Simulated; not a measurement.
# Zr with two functionals, tensor shear ε_xy = −3.73 %

Consider Zr in the hcp (Mg type) structure (space group P6_3/mmc, No. 194; a = 3.231 Å, c = 5.179 Å; relaxed with 0.1 eV smearing). Axes: x lies along a and z along c of the hexagonal cell.

(Cell as relaxed with PBE.)

Levels (PAW, earlier PAW set): PBE (420 eV, no SOC); r2SCAN (500 eV, scalar-relativistic without spin-orbit coupling).

Each level relaxes its own structure.

```tsv
base	PBE	r2SCAN
volume per atom	23.41 Å³	23.51 Å³
lattice parameter a	3.231 Å	3.244 Å
band gap	zero	zero
```

One thing is altered: tensor shear ε_xy = −3.73 % (engineering shear γ = -0.0746); the atoms relax in the strained cell.

```tsv
quantity	PBE	r2SCAN
stress (xx, yy, zz, yz, xz, xy; compression positive)	(-0.1, 0.5, -0.5, 0.0, 0.0, 2.3) GPa	(0.1, 0.5, -0.5, 0.0, 0.0, 2.8) GPa
largest internal atomic displacement	0.078 Å	0.071 Å
energy relative to the base (free energy F)	+13 meV/atom	+15 meV/atom
shortest interatomic distance	3.127 Å	3.140 Å
```

PBE's largest internal atomic displacement lies 0.007 Å above r2SCAN's; PBE's energy relative to the base lies 2.6 meV/atom below r2SCAN's; PBE's shortest interatomic distance lies 0.013 Å below r2SCAN's (0.4 %). Neither level is exact; r2SCAN is the comparison here, not a measurement.

Stability against distortions was not tested. All final runs are without spin polarisation.
